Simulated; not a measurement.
A computed series for InSb: response to strain

Take InSb in the wurtzite structure (space group P6_3mc, No. 186; a = 4.680 Å, c = 7.700 Å; a cell from a computed database, its experimental status unchecked) as the base. Axes: x lies along a and z along c of the hexagonal cell.

Strains are applied to the cell and any free atomic positions relax; under biaxial strain the out-of-plane vector relaxes too.

Levels (PAW, earlier PAW set): PBE (420 eV, scalar-relativistic without spin-orbit coupling); r2SCAN (500 eV, scalar-relativistic without spin-orbit coupling).

The base cell above is that of PBE; each level relaxes its own structures.

Notes on the quantities. pressure: mean of the normal stresses, compression positive.

```csv
case,"pressure, PBE","pressure, r2SCAN"
"biaxial strain −4.51 %, plane normal [001], relaxed out of plane",2.9 GPa,___
"biaxial strain −4.22 %, plane normal [001], relaxed out of plane",2.6 GPa,___
"biaxial strain −4.20 %, plane normal [001], relaxed out of plane",2.6 GPa,3.1 GPa
"biaxial strain −2.14 %, plane normal [001], relaxed out of plane",1.3 GPa,1.5 GPa
isotropic strain −3.94 %,5.9 GPa,7.0 GPa
"strain tensor (xx, yy, zz, yz, xz, xy) = (−1.00, −1.13, +0.34, −0.84, +0.43, −1.61) %",0.7 GPa,0.8 GPa
"strain tensor (xx, yy, zz, yz, xz, xy) = (−1.93, +0.27, −0.30, +1.38, −1.36, +1.35) %",0.8 GPa,0.9 GPa
tensor shear ε_yz = −1.86 %,0.0 GPa,___
"strain tensor (xx, yy, zz, yz, xz, xy) = (−0.05, +1.24, −1.73, −0.32, +0.24, +0.12) %",0.2 GPa,___
tensor shear ε_xy = −1.93 %,0.0 GPa,___
```

**Question.** What belongs in the blanks?

**Answer.** 
- biaxial strain −4.51 %, plane normal [001], relaxed out of plane, pressure, r2SCAN: 3.3 GPa
- biaxial strain −4.22 %, plane normal [001], relaxed out of plane, pressure, r2SCAN: 3.1 GPa
- tensor shear ε_yz = −1.86 %, pressure, r2SCAN: 0.0 GPa
- strain tensor (xx, yy, zz, yz, xz, xy) = (−0.05, +1.24, −1.73, −0.32, +0.24, +0.12) %, pressure, r2SCAN: 0.3 GPa
- tensor shear ε_xy = −1.93 %, pressure, r2SCAN: 0.0 GPa

The two levels differ by at most about 1.0 GPa. They put the cases in the same order.

Stability against distortions was not tested. The base started in Cmc2_1 and relaxed to P6_3mc at this level. The final runs are not spin-polarised. This is not the structure that InSb has at room temperature and ambient pressure.
